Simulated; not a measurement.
Formation energies of neutral defects against the elements (graphite for carbon, diatomic gases, S8), in monolayer 1T SnS2 (eV), each at one geometry relaxed with PBE and evaluated with PBE, r2SCAN. Details: 48-site cell; 3×3×1 Γ-centred k-points; no spin–orbit coupling; finite-size errors of tenths of an eV. The rows are drawn at random from this host's settled ones; left out are rows whose spin state changes with the functional.

```json
[
 {"defect": "Hf on the Sn site", "x: PBE (eV)": "-2.98", "y: r2SCAN (eV)": "-3.26"},
 {"defect": "O on the S site", "x: PBE (eV)": "-1.33", "y: r2SCAN (eV)": "-1.27"},
 {"defect": "Se on the S site", "x: PBE (eV)": "0.10", "y: r2SCAN (eV)": "0.15"},
 {"defect": "S vacancy", "x: PBE (eV)": "1.50", "y: r2SCAN (eV)": "2.01"},
 {"defect": "Sb on the S site", "x: PBE (eV)": "2.11", "y: r2SCAN (eV)": "2.44"},
 {"defect": "C on the S site", "x: PBE (eV)": "5.18", "y: r2SCAN (eV)": "5.51"},
 {"defect": "S on the Sn site", "x: PBE (eV)": "3.00", "y: r2SCAN (eV)": "?"}
]
```

Q: Fit a straight line to the 6 complete rows and predict the last.

A: Means: x = 0.763, y = 0.930; Sxx = 40.6977, Sxy = 43.8647. Slope 43.8647 / 40.6977 = 1.08, intercept 0.930 − 1.08 × 0.763 = 0.11 eV; the rows scatter by 0.19 eV about the line, and R² = 1.00. Prediction: 0.11 + 1.08 × 3.00 = 3.35 eV. The calculation gave 3.63 eV, 0.28 eV above the line, within twice its scatter.
